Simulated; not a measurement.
## How the volume per atom of AlB2-type YGa2 moves with the method

Put these levels in order of the volume per atom that they give for AlB2-type YGa2, smallest first: LDA, PBE, PBEsol.

LDA (19.53 Å³/atom), PBEsol (20.18 Å³/atom), PBE (21.11 Å³/atom)

The program's density-functional and Hartree–Fock values are scalar-relativistic unless marked +SOC, with PAW data made under PBE.
